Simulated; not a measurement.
Surface energy of the (221) surface of bcc V in its 1x1 cell, outermost plane spacing 0.50 Å in the ideal cut, worked from total energies, which count from the potentials' own zero.

Computed with PBE (plane waves to 420 eV, PAW).

Model: 22-atom slab, 10.5 Å thick at the start (thin: gaps and levels are the slab's own), 9x6x1 mesh, Fermi-Dirac 0.1 eV, dipole correction, all atoms relaxed; held to the part of the start's symmetry that mesh and held atoms allow; no spin, no spin-orbit, no U.

```
quantity                                            value
-----------------------------------------  --------------
slab, V22                                  -64064.0640 eV
bulk cell, V, on the slab's in-plane mesh   -2912.4114 eV
area of one face                                26.949 Å²
```

**Question.** What surface energy follows, as the mean over the slab's two faces?

**Answer.** the slab holds N = 22 bulk cells, so E(slab) − N·E(bulk) = 8.986 eV. Divided by 2A = 53.90 Å² this is 166.7 meV/Å², and with 1 eV/Å² = 16.02 J/m², γ = 2.67 J/m².
